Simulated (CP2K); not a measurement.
## Input and output of a self-consistent single point for YBrO (P4/nmm, 6 atoms in the cell) (CP2K)

Method: PBEsol, GPW, DZVP-MOLOPT-SR-GTH basis, GTH-PBE potentials (GTH_POTENTIALS) (CP2K 2026.2).

Input:

```
&GLOBAL
  PROJECT ybro
  RUN_TYPE ENERGY_FORCE
  PRINT_LEVEL MEDIUM
&END GLOBAL
&FORCE_EVAL
  METHOD Quickstep
  STRESS_TENSOR ANALYTICAL
  &DFT
    BASIS_SET_FILE_NAME BASIS_MOLOPT
    POTENTIAL_FILE_NAME GTH_POTENTIALS
    &QS
      METHOD GPW
      EPS_DEFAULT 1E-10
    &END QS
    &MGRID
      CUTOFF 500
      REL_CUTOFF 50
      NGRIDS 5
    &END MGRID
    &SCF
      SCF_GUESS ATOMIC
      EPS_SCF 1E-6
      MAX_SCF 100
      ADDED_MOS 9
      &DIAGONALIZATION
        ALGORITHM STANDARD
      &END DIAGONALIZATION
      &MIXING
        METHOD BROYDEN_MIXING
        ALPHA 0.4
        NBUFFER 12
        BETA 1
      &END MIXING
      &SMEAR ON
        METHOD FERMI_DIRAC
        ELECTRONIC_TEMPERATURE [K] 580.23
      &END SMEAR
    &END SCF
    &KPOINTS
      SCHEME MONKHORST-PACK 7 7 3
    &END KPOINTS
    &XC
      &XC_FUNCTIONAL
        &PBE
          PARAMETRIZATION PBESOL
        &END PBE
      &END XC_FUNCTIONAL
    &END XC
    &PRINT
      &MO
        EIGENVALUES T
        OCCUPATION_NUMBERS T
        NDIGITS 8
        FILENAME mo
        &EACH
          QS_SCF 0
        &END EACH
        ADD_LAST NUMERIC
      &END MO
      &MULLIKEN ON
      &END MULLIKEN
    &END PRINT
  &END DFT
  &SUBSYS
    &CELL
      A 3.81820900 0.00000000 0.00000000
      B 0.00000000 3.81820900 0.00000000
      C 0.00000000 0.00000000 8.59218500
      PERIODIC XYZ
    &END CELL
    &COORD
      SCALED
      Y        0.00000000     0.50000000     0.13019000
      Y        0.50000000     0.00000000     0.86981000
      Br       0.00000000     0.50000000     0.67878000
      Br       0.50000000     0.00000000     0.32122000
      O        0.00000000     0.00000000     0.00000000
      O        0.50000000     0.50000000     0.00000000
    &END COORD
    &KIND Y
      BASIS_SET DZVP-MOLOPT-SR-GTH-q11
      POTENTIAL GTH-PBE-q11
    &END KIND
    &KIND Br
      BASIS_SET DZVP-MOLOPT-SR-GTH-q7
      POTENTIAL GTH-PBE-q7
    &END KIND
    &KIND O
      BASIS_SET DZVP-MOLOPT-SR-GTH-q6
      POTENTIAL GTH-PBE-q6
    &END KIND
  &END SUBSYS
  &PRINT
    &FORCES ON
    &END FORCES
    &STRESS_TENSOR ON
    &END STRESS_TENSOR
  &END PRINT
&END FORCE_EVAL
```

Output, abridged:

```
 GLOBAL| Method name                                                        CP2K
 GLOBAL| Project name                                                       ybro
 GLOBAL| Run type                                                   ENERGY_FORCE

 CELL| Volume [angstrom^3]:                                           125.263059
 CELL| Vector a [angstrom]:       3.818     0.000     0.000   |a| =     3.818209
 CELL| Vector b [angstrom]:       0.000     3.818     0.000   |b| =     3.818209
 CELL| Vector c [angstrom]:       0.000     0.000     8.592   |c| =     8.592185
 CELL| Angle (b,c), alpha [degree]:                                    90.000000
 CELL| Angle (a,c), beta  [degree]:                                    90.000000
 CELL| Angle (a,b), gamma [degree]:                                    90.000000
 CELL| Numerically orthorhombic:                                             YES
 CELL| Periodicity                                                           XYZ

 DFT| Spin restricted Kohn-Sham (RKS) calculation                            RKS
 DFT| Multiplicity                                                             1
 DFT| Number of spin states                                                    1
 DFT| Charge                                                                   0
 DFT| XC density smoothing                                                  NONE
 DFT| XC derivatives                                                          PW

 QS| Method:                                                                 GPW
 QS| Density plane wave grid type                        NON-SPHERICAL FULLSPACE
 QS| Number of grid levels:                                                    5
 QS| Density cutoff [a.u.]:                                                250.0
 QS| Multi grid cutoff [a.u.]: 1) grid level                               250.0
   [... lines left out ...]
 BRILLOUIN| Wavefunction type                                            COMPLEX
 BRILLOUIN| List of Kpoints [2 Pi/Bohr]                                       74
 BRILLOUIN| Number           Weight            X              Y              Z
 BRILLOUIN|     1           0.01361       -0.42857       -0.42857       -0.33333
 BRILLOUIN|     2           0.01361       -0.42857       -0.42857        0.00000
 BRILLOUIN|     3           0.01361       -0.42857       -0.42857        0.33333
   [... 71 lines left out ...]
 *******************************************************************************

 Extrapolation method: initial_guess

 Re-scaling the density matrix to get the right number of electrons
                  # Electrons              Trace(P)               Scaling factor
                           48                48.000                        1.000

 Number of electrons:                                                         48
 Number of occupied orbitals:                                                 24
 Number of molecular orbitals:                                                33

 Number of orbital functions:                                                104
 Number of independent orbital functions:                                    104
 SCF WAVEFUNCTION OPTIMIZATION

  Step     Update method      Time    Convergence         Total energy    Change
     1 NoMix/Diag. 0.40E+00      -     1.81332974      -136.1629393828 -1.36E+02
     2 Broy./Diag. 0.40E+00      -     0.31522250      -132.7424933959  3.42E+00
     3 Broy./Diag. 0.40E+00      -     0.06848611      -135.5591268557 -2.82E+00
     4 Broy./Diag. 0.40E+00      -     0.03382496      -135.4799696165  7.92E-02
     5 Broy./Diag. 0.40E+00      -     0.02768109      -135.4375193005  4.25E-02
     6 Broy./Diag. 0.40E+00      -     0.01327261      -135.7635158021 -3.26E-01
     7 Broy./Diag. 0.40E+00      -     0.00744712      -135.6983757679  6.51E-02
   [... 4 lines left out ...]
    12 Broy./Diag. 0.40E+00      -     0.00006127      -135.7281251398 -1.18E-03
    13 Broy./Diag. 0.40E+00      -     0.00001208      -135.7276914095  4.34E-04
    14 Broy./Diag. 0.40E+00      -     0.00000305      -135.7277613983 -7.00E-05
    15 Broy./Diag. 0.40E+00      -     0.00000216      -135.7277386929  2.27E-05
    16 Broy./Diag. 0.40E+00      -     0.00000022      -135.7277456366 -6.94E-06
  *** SCF run converged in    16 steps ***

  Electronic density on regular grids:        -47.9999999998        0.0000000002
  Core density on regular grids:               47.9999999958       -0.0000000042
  Total charge density on r-space grids:       -0.0000000040
  Total charge density g-space grids:          -0.0000000040

  Overlap energy of the core charge distribution:               0.00000000000063
  Self energy of the core charge distribution:               -282.06286620731686
  Core Hamiltonian energy:                                     67.71746657761557
  Hartree energy:                                             100.94693787081974
  Exchange-correlation energy:                                -22.32928387776259
  Electronic entropic energy:                                  -0.00000000000000
  Fermi energy:                                                 0.25373402442376

  Total energy:                                              -135.72774563664350
  Total energy (extrapolated to T->0):                       -135.72774563664350

                     Mulliken Population Analysis

 #  Atom  Element  Kind  Atomic population                           Net charge
       1     Y        1         10.086936                              0.913064
       2     Y        1         10.086937                              0.913063
       3     Br       2          7.319059                             -0.319059
       4     Br       2          7.319059                             -0.319059
       5     O        3          6.593996                             -0.593996
       6     O        3          6.594015                             -0.594015
 # Total charge                             48.000000                  0.000000

 ENERGY| Total FORCE_EVAL ( QS ) energy [hartree]           -135.727748192353005

 FORCES| Atomic forces [hartree/bohr]
 FORCES|   Atom     x               y               z               |f|
 FORCES|      1  3.71433450E-11 -3.71342115E-11  3.14247669E-03   3.14247669E-03
 FORCES|      2 -5.10018126E-11  5.10128453E-11 -3.14247361E-03   3.14247361E-03
 FORCES|      3  9.76209182E-12 -9.73632514E-12 -9.86688493E-04   9.86688493E-04
 FORCES|      4 -9.47805777E-12  9.50616160E-12  9.86721086E-04   9.86721086E-04
 FORCES|      5  7.87705277E-10  7.00084216E-10  2.55028228E-08   2.55245875E-08
 FORCES|      6 -6.99724804E-10 -7.87324476E-10  5.82548583E-08   5.82643803E-08
 FORCES| Sum     7.44060398E-11 -7.35917900E-11  1.19430453E-07
 FORCES| Total atomic force                                       1.19430499E-07

 STRESS| Analytical stress tensor [bar]
 STRESS|                        x                   y                   z
 STRESS|      x       -4.65613877054E+02   1.39489904856E-04   7.15926479557E-05
 STRESS|      y        1.39489904856E-04  -4.65722289026E+02  -7.15639257407E-05
 STRESS|      z        7.15926479557E-05  -7.15639257407E-05  -2.18578891934E+02
 STRESS| 1/3 Trace                                            -3.83305019338E+02
```

The run converged in 16 iterations.

The starting cell comes from a database of computed structures (which also holds hypothetical and non-ambient phases and stackings), without a prior relaxation at this level. Its lattice was rescaled by a random factor within 2.5 % of one. Values carry the incompleteness of an atom-centred basis. The potentials were made for another functional than the one used.

Cost on one core of a shared machine: roughly 30 s.
